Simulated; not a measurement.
# Effect of tensor shear ε_xy = +1.33 % on BaZrO3

The reference is BaZrO$_{3}$ in the cubic perovskite structure (space group Pm-3m, No. 221; a = 4.2272 Å). Axes: x, y, z lie along the cube axes.

The change: tensor shear ε_xy = +1.33 % (engineering shear γ = 0.0266); the atoms relax in the strained cell.

All numbers come from Kohn–Sham DFT with the PBE functional, run with PAW and 420 eV plane waves, no SOC. k-mesh 8×8×8 (Γ-centred); smearing 0.05 eV (Fermi–Dirac).

* **Volume per atom**: 15.10 Å³ (base 15.11 Å³)
* **Space group**: Cmmm (No. 65) (base Pm-3m (No. 221))
* **Shortest interatomic distance**: 2.114 Å (base 2.114 Å)
* **Energy relative to the base (free energy F)**: +2.8 meV/atom
* **Pressure (mean of the normal stresses, compression positive)**: 0.4 kbar (base 0.1 kbar)
* **Band gap**: 3.07 eV (base 3.18 eV)
* **Gap character**: indirect, T → Γ
* **Smallest direct gap**: 3.26 eV (base 3.40 eV)
* **Stress (xx, yy, zz, yz, xz, xy; compression positive)**: (0.04, 0.04, 0.04, 0.00, 0.00, -2.22) GPa

Final structure:

```
CELL_PARAMETERS angstrom
      4.22716     0.05622     0.00000
      0.05622     4.22716     0.00000
      0.00000     0.00000     4.22716
ATOMIC_POSITIONS crystal
  Ba 0.00000 0.00000 0.00000
  Zr 0.50000 0.50000 0.50000
  O  0.50000 0.00000 0.50000
  O  0.00000 0.50000 0.50000
  O  0.50000 0.50000 0.00000
```

No phonon test of stability was made. k-point labels follow each cell's own Brillouin zone.
